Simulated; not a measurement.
A periodic model of liquid or glassy (it is in mid-quench) C₁₅₀: The frame is taken from the quench, at a set temperature of 2025 K (mean kinetic temperature of the ramp that ends there 2865 K), run with the CHGNet potential and a short-range wall. The volume is set by the preparation, not predicted. It is a model cell: composition and starting density were chosen by hand, and all elements were melted together. Levels lie close to the Fermi energy in this frame, and no moments were tried. The stretch lasted under a few ps.

```yaml
crystal:
  lattice:
    - [10.63195, 0.00000, 0.00000]
    - [0.00000, 10.63195, 0.00000]
    - [0.00000, 0.00000, 10.63195]
  atoms:
    - { symbol: C, position: [0.60574, 0.85428, 0.91046] }
    - { symbol: C, position: [0.63666, 0.51585, 0.69952] }
    - { symbol: C, position: [0.34343, 0.26038, 0.35874] }
    - { symbol: C, position: [0.72077, 0.73492, 0.04410] }
    - { symbol: C, position: [0.55951, 0.74908, 0.60746] }
    - { symbol: C, position: [0.97873, 0.57747, 0.76470] }
    - { symbol: C, position: [0.09644, 0.03991, 0.12422] }
    - { symbol: C, position: [0.27089, 0.99635, 0.95985] }
    - { symbol: C, position: [0.22990, 0.88946, 0.43624] }
    - { symbol: C, position: [0.95478, 0.38107, 0.95619] }
    - { symbol: C, position: [0.17699, 0.75444, 0.23630] }
    - { symbol: C, position: [0.53131, 0.17068, 0.03746] }
    - { symbol: C, position: [0.55179, 0.88979, 0.79854] }
    - { symbol: C, position: [0.27815, 0.57407, 0.36797] }
    - { symbol: C, position: [0.33370, 0.72063, 0.57120] }
    - { symbol: C, position: [0.41396, 0.22909, 0.09712] }
    - { symbol: C, position: [0.40016, 0.74557, 0.27950] }
    - { symbol: C, position: [0.38903, 0.45777, 0.74971] }
    - { symbol: C, position: [0.27620, 0.92162, 0.08432] }
    - { symbol: C, position: [0.46106, 0.84961, 0.23179] }
    - { symbol: C, position: [0.90852, 0.11942, 0.43843] }
    - { symbol: C, position: [0.82028, 0.24654, 0.80980] }
    - { symbol: C, position: [0.51519, 0.76047, 0.95418] }
    - { symbol: C, position: [0.75046, 0.10932, 0.28316] }
    - { symbol: C, position: [0.57304, 0.86745, 0.66466] }
    - { symbol: C, position: [0.25155, 0.50451, 0.13960] }
    - { symbol: C, position: [0.16284, 0.83841, 0.10780] }
    - { symbol: C, position: [0.06495, 0.92309, 0.62228] }
    - { symbol: C, position: [0.47726, 0.44709, 0.33130] }
    - { symbol: C, position: [0.69870, 0.39076, 0.71564] }
    - { symbol: C, position: [0.41237, 0.34775, 0.28364] }
    - { symbol: C, position: [0.08849, 0.04500, 0.68840] }
    - { symbol: C, position: [0.64257, 0.36083, 0.91063] }
    - { symbol: C, position: [0.45652, 0.51573, 0.00516] }
    - { symbol: C, position: [0.41781, 0.39716, 0.87522] }
    - { symbol: C, position: [0.22821, 0.62601, 0.07344] }
    - { symbol: C, position: [0.89603, 0.43714, 0.26655] }
    - { symbol: C, position: [0.58660, 0.13892, 0.76346] }
    - { symbol: C, position: [0.16857, 0.72850, 0.02390] }
    - { symbol: C, position: [0.83689, 0.72985, 0.48994] }
    - { symbol: C, position: [0.97862, 0.60954, 0.23601] }
    - { symbol: C, position: [0.22904, 0.23372, 0.64036] }
    - { symbol: C, position: [0.76673, 0.80600, 0.42570] }
    - { symbol: C, position: [0.73859, 0.25756, 0.31008] }
    - { symbol: C, position: [0.08226, 0.86116, 0.85405] }
    - { symbol: C, position: [0.08911, 0.77852, 0.31474] }
    - { symbol: C, position: [0.93478, 0.59227, 0.63650] }
    - { symbol: C, position: [0.37454, 0.06858, 0.48868] }
    - { symbol: C, position: [0.50061, 0.22829, 0.77680] }
    - { symbol: C, position: [0.86342, 0.83171, 0.24087] }
    - { symbol: C, position: [0.91554, 0.62255, 0.43295] }
    - { symbol: C, position: [0.71355, 0.45513, 0.46353] }
    - { symbol: C, position: [0.38310, 0.37924, 0.65534] }
    - { symbol: C, position: [0.22229, 0.01943, 0.17080] }
    - { symbol: C, position: [0.36553, 0.46996, 0.12051] }
    - { symbol: C, position: [0.20373, 0.55764, 0.82333] }
    - { symbol: C, position: [0.28116, 0.25606, 0.00472] }
    - { symbol: C, position: [0.09187, 0.85862, 0.42723] }
    - { symbol: C, position: [0.99326, 0.68666, 0.34261] }
    - { symbol: C, position: [0.72620, 0.41918, 0.11142] }
    - { symbol: C, position: [0.76623, 0.67077, 0.81509] }
    - { symbol: C, position: [0.95960, 0.13868, 0.98261] }
    - { symbol: C, position: [0.04489, 0.12202, 0.60527] }
    - { symbol: C, position: [0.33712, 0.28715, 0.58835] }
    - { symbol: C, position: [0.43103, 0.93126, 0.53211] }
    - { symbol: C, position: [0.69718, 0.30669, 0.17887] }
    - { symbol: C, position: [0.70922, 0.28266, 0.63157] }
    - { symbol: C, position: [0.35442, 0.65283, 0.02928] }
    - { symbol: C, position: [0.41229, 0.88810, 0.10367] }
    - { symbol: C, position: [0.57357, 0.54199, 0.00171] }
    - { symbol: C, position: [0.91827, 0.25295, 0.93198] }
    - { symbol: C, position: [0.85528, 0.32912, 0.33875] }
    - { symbol: C, position: [0.88448, 0.01682, 0.94444] }
    - { symbol: C, position: [0.23993, 0.09101, 0.29136] }
    - { symbol: C, position: [0.62550, 0.61233, 0.80929] }
    - { symbol: C, position: [0.96487, 0.04468, 0.52394] }
    - { symbol: C, position: [0.79273, 0.13920, 0.75670] }
    - { symbol: C, position: [0.61908, 0.26880, 0.41039] }
    - { symbol: C, position: [0.86180, 0.61815, 0.15646] }
    - { symbol: C, position: [0.33597, 0.84825, 0.53120] }
    - { symbol: C, position: [0.73135, 0.85148, 0.96650] }
    - { symbol: C, position: [0.51498, 0.06396, 0.96896] }
    - { symbol: C, position: [0.61733, 0.08441, 0.56995] }
    - { symbol: C, position: [0.58944, 0.68715, 0.03962] }
    - { symbol: C, position: [0.57021, 0.03691, 0.84513] }
    - { symbol: C, position: [0.62106, 0.65073, 0.52365] }
    - { symbol: C, position: [0.16593, 0.43056, 0.22469] }
    - { symbol: C, position: [0.63239, 0.79421, 0.37089] }
    - { symbol: C, position: [0.83674, 0.92050, 0.01151] }
    - { symbol: C, position: [0.53105, 0.68128, 0.71896] }
    - { symbol: C, position: [0.76245, 0.34393, 0.52665] }
    - { symbol: C, position: [0.10277, 0.24834, 0.58981] }
    - { symbol: C, position: [0.65849, 0.19374, 0.10811] }
    - { symbol: C, position: [0.38478, 0.66522, 0.69956] }
    - { symbol: C, position: [0.92283, 0.87320, 0.10988] }
    - { symbol: C, position: [0.66421, 0.45612, 0.00171] }
    - { symbol: C, position: [0.10555, 0.73278, 0.91180] }
    - { symbol: C, position: [0.53055, 0.96237, 0.06039] }
    - { symbol: C, position: [0.40511, 0.35099, 0.14814] }
    - { symbol: C, position: [0.95577, 0.54136, 0.51205] }
    - { symbol: C, position: [0.07867, 0.62614, 0.81534] }
    - { symbol: C, position: [0.02845, 0.88881, 0.73502] }
    - { symbol: C, position: [0.39885, 0.77858, 0.98972] }
    - { symbol: C, position: [0.21195, 0.64867, 0.52645] }
    - { symbol: C, position: [0.55550, 0.17134, 0.47711] }
    - { symbol: C, position: [0.30503, 0.35388, 0.91863] }
    - { symbol: C, position: [0.62571, 0.96365, 0.14335] }
    - { symbol: C, position: [0.27531, 0.68549, 0.28187] }
    - { symbol: C, position: [0.83310, 0.88849, 0.34064] }
    - { symbol: C, position: [0.52825, 0.32059, 0.87484] }
    - { symbol: C, position: [0.09427, 0.12954, 0.03082] }
    - { symbol: C, position: [0.14988, 0.24557, 0.02163] }
    - { symbol: C, position: [0.57766, 0.67080, 0.38700] }
    - { symbol: C, position: [0.80469, 0.51084, 0.17872] }
    - { symbol: C, position: [0.17348, 0.97199, 0.86841] }
    - { symbol: C, position: [0.16476, 0.07346, 0.78985] }
    - { symbol: C, position: [0.37574, 0.08839, 0.92367] }
    - { symbol: C, position: [0.17246, 0.31154, 0.21505] }
    - { symbol: C, position: [0.86699, 0.44927, 0.88258] }
    - { symbol: C, position: [0.67193, 0.54101, 0.57177] }
    - { symbol: C, position: [0.39967, 0.20295, 0.48347] }
    - { symbol: C, position: [0.69822, 0.07701, 0.17201] }
    - { symbol: C, position: [0.91084, 0.25465, 0.45194] }
    - { symbol: C, position: [0.76874, 0.35136, 0.82991] }
    - { symbol: C, position: [0.23609, 0.22462, 0.28126] }
    - { symbol: C, position: [0.01745, 0.92911, 0.50273] }
    - { symbol: C, position: [0.17467, 0.52035, 0.46703] }
    - { symbol: C, position: [0.85694, 0.56807, 0.83311] }
    - { symbol: C, position: [0.81855, 0.01904, 0.80974] }
    - { symbol: C, position: [0.56966, 0.96683, 0.58722] }
    - { symbol: C, position: [0.59521, 0.41643, 0.40861] }
    - { symbol: C, position: [0.57081, 0.87974, 0.26136] }
    - { symbol: C, position: [0.39994, 0.54433, 0.38350] }
    - { symbol: C, position: [0.19558, 0.44205, 0.90079] }
    - { symbol: C, position: [0.69530, 0.15344, 0.67292] }
    - { symbol: C, position: [0.36236, 0.17703, 0.82283] }
    - { symbol: C, position: [0.86356, 0.90329, 0.73699] }
    - { symbol: C, position: [0.28177, 0.01131, 0.40150] }
    - { symbol: C, position: [0.01773, 0.48815, 0.21883] }
    - { symbol: C, position: [0.32446, 0.58087, 0.78247] }
    - { symbol: C, position: [0.81199, 0.77015, 0.73535] }
    - { symbol: C, position: [0.82028, 0.04218, 0.37347] }
    - { symbol: C, position: [0.04548, 0.90567, 0.09601] }
    - { symbol: C, position: [0.81549, 0.75206, 0.14848] }
    - { symbol: C, position: [0.26207, 0.16195, 0.75233] }
    - { symbol: C, position: [0.46270, 0.65849, 0.33268] }
    - { symbol: C, position: [0.09431, 0.37100, 0.94799] }
    - { symbol: C, position: [0.01554, 0.31207, 0.49116] }
    - { symbol: C, position: [0.06680, 0.43330, 0.47673] }
    - { symbol: C, position: [0.85653, 0.69723, 0.63465] }
```

The numbers are results of PBE, scalar-relativistic without spin-orbit coupling (plane waves to 420 eV, PAW), not measurements. Sampling: one k-point at (1/4, 1/4, 1/4); Fermi-Dirac width 0.1 eV; no spin polarisation. One k-point is coarse where levels lie close to the Fermi energy, as here: forces can move by some tenths of an eV/Å on a denser mesh.

Problem. What static pressure (without the ions' kinetic part) does the frame have on this sampling and cutoff?

Solution. 11.20 GPa

Problem. Give the forces on the atoms.

Solution. 
```json
[
 {"atom": "C1", "Fx": "-0.71", "Fy": "-2.47", "Fz": "0.77"},
 {"atom": "C2", "Fx": "4.23", "Fy": "-3.79", "Fz": "0.13"},
 {"atom": "C3", "Fx": "1.75", "Fy": "1.23", "Fz": "-0.61"},
 {"atom": "C4", "Fx": "-1.51", "Fy": "3.77", "Fz": "0.70"},
 {"atom": "C5", "Fx": "3.76", "Fy": "-3.04", "Fz": "1.39"},
 {"atom": "C6", "Fx": "-3.74", "Fy": "-0.36", "Fz": "-0.84"},
 {"atom": "C7", "Fx": "0.95", "Fy": "-1.89", "Fz": "-1.98"},
 {"atom": "C8", "Fx": "2.15", "Fy": "-0.89", "Fz": "-1.59"},
 {"atom": "C9", "Fx": "3.12", "Fy": "2.38", "Fz": "2.15"},
 {"atom": "C10", "Fx": "2.85", "Fy": "-1.28", "Fz": "-2.95"},
 {"atom": "C11", "Fx": "3.04", "Fy": "1.33", "Fz": "-4.79"},
 {"atom": "C12", "Fx": "0.80", "Fy": "6.76", "Fz": "5.36"},
 {"atom": "C13", "Fx": "1.96", "Fy": "6.13", "Fz": "-2.00"},
 {"atom": "C14", "Fx": "-5.00", "Fy": "0.02", "Fz": "1.52"},
 {"atom": "C15", "Fx": "-3.53", "Fy": "-2.21", "Fz": "3.12"},
 {"atom": "C16", "Fx": "0.46", "Fy": "0.07", "Fz": "-4.73"},
 {"atom": "C17", "Fx": "-4.55", "Fy": "-0.34", "Fz": "-1.74"},
 {"atom": "C18", "Fx": "0.13", "Fy": "0.55", "Fz": "2.52"},
 {"atom": "C19", "Fx": "0.88", "Fy": "4.75", "Fz": "1.45"},
 {"atom": "C20", "Fx": "-7.76", "Fy": "-2.04", "Fz": "-3.78"},
 {"atom": "C21", "Fx": "-3.67", "Fy": "-1.62", "Fz": "-0.13"},
 {"atom": "C22", "Fx": "8.73", "Fy": "-6.75", "Fz": "6.47"},
 {"atom": "C23", "Fx": "8.75", "Fy": "0.11", "Fz": "1.44"},
 {"atom": "C24", "Fx": "2.25", "Fy": "1.12", "Fz": "2.57"},
 {"atom": "C25", "Fx": "0.87", "Fy": "-0.47", "Fz": "2.63"},
 {"atom": "C26", "Fx": "-6.04", "Fy": "3.06", "Fz": "0.60"},
 {"atom": "C27", "Fx": "2.23", "Fy": "-4.15", "Fz": "1.09"},
 {"atom": "C28", "Fx": "4.23", "Fy": "-2.35", "Fz": "1.88"},
 {"atom": "C29", "Fx": "3.31", "Fy": "1.75", "Fz": "6.77"},
 {"atom": "C30", "Fx": "-1.01", "Fy": "1.29", "Fz": "0.60"},
 {"atom": "C31", "Fx": "-1.28", "Fy": "-4.02", "Fz": "0.68"},
 {"atom": "C32", "Fx": "1.53", "Fy": "-2.87", "Fz": "2.79"},
 {"atom": "C33", "Fx": "2.88", "Fy": "0.16", "Fz": "0.60"},
 {"atom": "C34", "Fx": "-12.51", "Fy": "0.39", "Fz": "0.84"},
 {"atom": "C35", "Fx": "2.00", "Fy": "2.83", "Fz": "2.01"},
 {"atom": "C36", "Fx": "6.06", "Fy": "-3.61", "Fz": "-0.09"},
 {"atom": "C37", "Fx": "0.31", "Fy": "-3.04", "Fz": "-1.79"},
 {"atom": "C38", "Fx": "0.83", "Fy": "-2.55", "Fz": "-0.78"},
 {"atom": "C39", "Fx": "-3.79", "Fy": "0.54", "Fz": "-1.53"},
 {"atom": "C40", "Fx": "3.29", "Fy": "-6.20", "Fz": "6.25"},
 {"atom": "C41", "Fx": "-0.56", "Fy": "0.07", "Fz": "-2.26"},
 {"atom": "C42", "Fx": "-2.64", "Fy": "0.76", "Fz": "0.65"},
 {"atom": "C43", "Fx": "-6.19", "Fy": "4.14", "Fz": "-4.65"},
 {"atom": "C44", "Fx": "-0.85", "Fy": "0.12", "Fz": "-2.59"},
 {"atom": "C45", "Fx": "3.19", "Fy": "1.69", "Fz": "1.62"},
 {"atom": "C46", "Fx": "-9.52", "Fy": "0.21", "Fz": "9.60"},
 {"atom": "C47", "Fx": "0.38", "Fy": "-1.80", "Fz": "-0.91"},
 {"atom": "C48", "Fx": "-2.18", "Fy": "-5.96", "Fz": "-2.05"},
 {"atom": "C49", "Fx": "-3.93", "Fy": "2.50", "Fz": "3.46"},
 {"atom": "C50", "Fx": "0.52", "Fy": "1.71", "Fz": "-5.04"},
 {"atom": "C51", "Fx": "-2.13", "Fy": "8.16", "Fz": "-2.78"},
 {"atom": "C52", "Fx": "-2.37", "Fy": "0.57", "Fz": "3.79"},
 {"atom": "C53", "Fx": "0.42", "Fy": "1.07", "Fz": "-0.59"},
 {"atom": "C54", "Fx": "-0.63", "Fy": "2.12", "Fz": "3.43"},
 {"atom": "C55", "Fx": "6.38", "Fy": "-2.25", "Fz": "-4.68"},
 {"atom": "C56", "Fx": "-1.07", "Fy": "-1.54", "Fz": "0.10"},
 {"atom": "C57", "Fx": "2.68", "Fy": "0.28", "Fz": "0.90"},
 {"atom": "C58", "Fx": "4.44", "Fy": "-1.13", "Fz": "-4.31"},
 {"atom": "C59", "Fx": "1.72", "Fy": "-0.76", "Fz": "-3.89"},
 {"atom": "C60", "Fx": "0.84", "Fy": "1.48", "Fz": "4.22"},
 {"atom": "C61", "Fx": "-2.47", "Fy": "-3.69", "Fz": "1.44"},
 {"atom": "C62", "Fx": "-0.01", "Fy": "-1.49", "Fz": "-1.97"},
 {"atom": "C63", "Fx": "-1.84", "Fy": "3.11", "Fz": "-1.63"},
 {"atom": "C64", "Fx": "2.42", "Fy": "0.21", "Fz": "-1.90"},
 {"atom": "C65", "Fx": "3.39", "Fy": "8.66", "Fz": "0.38"},
 {"atom": "C66", "Fx": "-0.37", "Fy": "-2.35", "Fz": "-1.96"},
 {"atom": "C67", "Fx": "0.43", "Fy": "5.37", "Fz": "-2.22"},
 {"atom": "C68", "Fx": "-0.35", "Fy": "0.82", "Fz": "-2.36"},
 {"atom": "C69", "Fx": "0.47", "Fy": "-0.74", "Fz": "-0.97"},
 {"atom": "C70", "Fx": "3.75", "Fy": "8.63", "Fz": "1.55"},
 {"atom": "C71", "Fx": "-1.60", "Fy": "-3.95", "Fz": "-1.77"},
 {"atom": "C72", "Fx": "0.87", "Fy": "-0.79", "Fz": "-0.76"},
 {"atom": "C73", "Fx": "-0.26", "Fy": "4.89", "Fz": "-4.03"},
 {"atom": "C74", "Fx": "0.09", "Fy": "-4.75", "Fz": "-1.70"},
 {"atom": "C75", "Fx": "0.46", "Fy": "1.17", "Fz": "-4.37"},
 {"atom": "C76", "Fx": "1.38", "Fy": "5.18", "Fz": "-1.67"},
 {"atom": "C77", "Fx": "2.95", "Fy": "-4.39", "Fz": "0.83"},
 {"atom": "C78", "Fx": "1.18", "Fy": "0.83", "Fz": "-1.19"},
 {"atom": "C79", "Fx": "1.53", "Fy": "4.41", "Fz": "2.23"},
 {"atom": "C80", "Fx": "-2.35", "Fy": "-2.74", "Fz": "-1.68"},
 {"atom": "C81", "Fx": "-0.47", "Fy": "-3.05", "Fz": "2.11"},
 {"atom": "C82", "Fx": "-3.72", "Fy": "-2.03", "Fz": "-2.70"},
 {"atom": "C83", "Fx": "-0.23", "Fy": "0.45", "Fz": "-1.17"},
 {"atom": "C84", "Fx": "3.80", "Fy": "-3.49", "Fz": "-0.78"},
 {"atom": "C85", "Fx": "0.39", "Fy": "-2.28", "Fz": "-3.20"},
 {"atom": "C86", "Fx": "-2.66", "Fy": "2.15", "Fz": "-1.43"},
 {"atom": "C87", "Fx": "-4.12", "Fy": "6.60", "Fz": "-2.95"},
 {"atom": "C88", "Fx": "1.99", "Fy": "0.76", "Fz": "-1.96"},
 {"atom": "C89", "Fx": "0.25", "Fy": "-0.24", "Fz": "-0.16"},
 {"atom": "C90", "Fx": "-5.04", "Fy": "-2.67", "Fz": "1.44"},
 {"atom": "C91", "Fx": "-1.07", "Fy": "-3.80", "Fz": "1.61"},
 {"atom": "C92", "Fx": "-1.69", "Fy": "-4.32", "Fz": "-1.51"},
 {"atom": "C93", "Fx": "-2.66", "Fy": "-0.62", "Fz": "0.30"},
 {"atom": "C94", "Fx": "3.22", "Fy": "1.90", "Fz": "-1.15"},
 {"atom": "C95", "Fx": "-5.04", "Fy": "-1.72", "Fz": "0.61"},
 {"atom": "C96", "Fx": "1.36", "Fy": "-4.18", "Fz": "-0.84"},
 {"atom": "C97", "Fx": "-2.31", "Fy": "1.36", "Fz": "-2.98"},
 {"atom": "C98", "Fx": "-3.08", "Fy": "0.07", "Fz": "-0.82"},
 {"atom": "C99", "Fx": "1.08", "Fy": "-2.53", "Fz": "5.04"},
 {"atom": "C100", "Fx": "3.74", "Fy": "-4.50", "Fz": "4.72"},
 {"atom": "C101", "Fx": "6.88", "Fy": "1.66", "Fz": "4.16"},
 {"atom": "C102", "Fx": "-4.91", "Fy": "-1.32", "Fz": "1.18"},
 {"atom": "C103", "Fx": "-4.31", "Fy": "-2.71", "Fz": "3.11"},
 {"atom": "C104", "Fx": "1.65", "Fy": "-2.97", "Fz": "-1.03"},
 {"atom": "C105", "Fx": "-0.79", "Fy": "2.56", "Fz": "-0.43"},
 {"atom": "C106", "Fx": "-2.92", "Fy": "1.42", "Fz": "0.95"},
 {"atom": "C107", "Fx": "-0.18", "Fy": "0.26", "Fz": "5.64"},
 {"atom": "C108", "Fx": "0.46", "Fy": "1.93", "Fz": "0.44"},
 {"atom": "C109", "Fx": "-1.80", "Fy": "6.25", "Fz": "4.82"},
 {"atom": "C110", "Fx": "-0.77", "Fy": "-1.06", "Fz": "-3.23"},
 {"atom": "C111", "Fx": "-7.73", "Fy": "0.86", "Fz": "1.57"},
 {"atom": "C112", "Fx": "1.83", "Fy": "3.68", "Fz": "-0.83"},
 {"atom": "C113", "Fx": "4.04", "Fy": "4.83", "Fz": "2.53"},
 {"atom": "C114", "Fx": "-1.29", "Fy": "-5.53", "Fz": "0.19"},
 {"atom": "C115", "Fx": "1.15", "Fy": "-1.21", "Fz": "3.18"},
 {"atom": "C116", "Fx": "1.02", "Fy": "-0.62", "Fz": "-2.49"},
 {"atom": "C117", "Fx": "-2.49", "Fy": "-3.70", "Fz": "0.39"},
 {"atom": "C118", "Fx": "0.64", "Fy": "-5.00", "Fz": "0.53"},
 {"atom": "C119", "Fx": "-2.20", "Fy": "-0.58", "Fz": "0.07"},
 {"atom": "C120", "Fx": "-2.64", "Fy": "2.10", "Fz": "-1.63"},
 {"atom": "C121", "Fx": "1.58", "Fy": "0.35", "Fz": "-0.54"},
 {"atom": "C122", "Fx": "-2.91", "Fy": "0.69", "Fz": "-2.20"},
 {"atom": "C123", "Fx": "-3.51", "Fy": "1.90", "Fz": "-3.78"},
 {"atom": "C124", "Fx": "-6.23", "Fy": "9.33", "Fz": "1.35"},
 {"atom": "C125", "Fx": "0.12", "Fy": "-2.12", "Fz": "2.79"},
 {"atom": "C126", "Fx": "-0.96", "Fy": "-0.57", "Fz": "1.44"},
 {"atom": "C127", "Fx": "2.08", "Fy": "3.44", "Fz": "0.91"},
 {"atom": "C128", "Fx": "0.72", "Fy": "3.95", "Fz": "0.21"},
 {"atom": "C129", "Fx": "3.73", "Fy": "-1.62", "Fz": "1.77"},
 {"atom": "C130", "Fx": "-4.08", "Fy": "0.97", "Fz": "-3.73"},
 {"atom": "C131", "Fx": "-0.82", "Fy": "-3.28", "Fz": "-2.67"},
 {"atom": "C132", "Fx": "9.36", "Fy": "0.97", "Fz": "1.81"},
 {"atom": "C133", "Fx": "3.63", "Fy": "0.84", "Fz": "-3.37"},
 {"atom": "C134", "Fx": "-0.25", "Fy": "-2.15", "Fz": "-1.21"},
 {"atom": "C135", "Fx": "-3.67", "Fy": "0.23", "Fz": "-3.57"},
 {"atom": "C136", "Fx": "5.47", "Fy": "-2.15", "Fz": "0.80"},
 {"atom": "C137", "Fx": "-2.23", "Fy": "-2.02", "Fz": "1.72"},
 {"atom": "C138", "Fx": "-0.74", "Fy": "3.49", "Fz": "-0.55"},
 {"atom": "C139", "Fx": "2.91", "Fy": "-3.35", "Fz": "2.71"},
 {"atom": "C140", "Fx": "-0.63", "Fy": "-1.27", "Fz": "-3.24"},
 {"atom": "C141", "Fx": "1.90", "Fy": "3.33", "Fz": "-0.76"},
 {"atom": "C142", "Fx": "0.35", "Fy": "-0.24", "Fz": "-4.05"},
 {"atom": "C143", "Fx": "3.70", "Fy": "3.97", "Fz": "1.55"},
 {"atom": "C144", "Fx": "1.26", "Fy": "-6.74", "Fz": "-2.52"},
 {"atom": "C145", "Fx": "-6.03", "Fy": "-0.37", "Fz": "-2.84"},
 {"atom": "C146", "Fx": "4.25", "Fy": "-5.67", "Fz": "5.69"},
 {"atom": "C147", "Fx": "-1.47", "Fy": "-1.20", "Fz": "2.26"},
 {"atom": "C148", "Fx": "9.04", "Fy": "1.72", "Fz": "3.93"},
 {"atom": "C149", "Fx": "-2.71", "Fy": "5.42", "Fz": "0.44"},
 {"atom": "C150", "Fx": "0.31", "Fy": "1.36", "Fz": "-4.91"}
]
```
(forces in eV/Å)
